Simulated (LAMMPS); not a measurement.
Molecular dynamics of a free-standing liquid film of Si, 1800 atoms, at 1690 K.

Level of theory: classical MD, pair style tersoff/mod/c, file Si.tersoff.modc, run in LAMMPS.

### Question
Estimate the excess potential energy of the surface, the surface tension, the number density in the middle for this model.

### Answer
excess potential energy of the surface: 0.75 J/m²; surface tension: 0.51 ± 0.04 N/m; number density in the middle: 0.0510 Å⁻³.

Caution: 1690 K is close to the measured melting point of silicon. The model's own melting point can differ from it, so this liquid may be somewhat undercooled.
